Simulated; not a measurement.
The structure below was relaxed with Kohn–Sham DFT with the PBE functional, run with PAW and 420 eV plane waves, spin-orbit coupling left out, earlier PAW set.

Space group Pm-3m (No. 221); a = b = c = 5.5322 Å, α = β = γ = 90.00°

```
atom  site  symmetry       x       y       z
----  ----  --------  ------  ------  ------
K       1a      m-3m  0.0000  0.0000  0.0000
Ta      1b      m-3m  0.5000  0.5000  0.5000
Te      3c    4/mm.m  0.0000  0.5000  0.5000
```

Question: Write out a cell with all atoms.

Answer: 
```
KTaTe3
1.0
    5.53221     0.00000     0.00000
    0.00000     5.53221     0.00000
    0.00000     0.00000     5.53221
K Ta Te
1 1 3
Cartesian
  0.00000   0.00000   0.00000
  2.76610   2.76610   2.76610
  0.00000   2.76610   2.76610
  2.76610   2.76610   0.00000
  2.76610   0.00000   2.76610
```
This is the conventional cell.

Stability against distortions was not tested. The final runs are not spin-polarised. The cell was made from KTaO3 by this change: O → Te; the result is a hypothetical phase, not in the database extracts checked. KTaTe3 has a high density of states at the Fermi level and may be magnetic at this level.
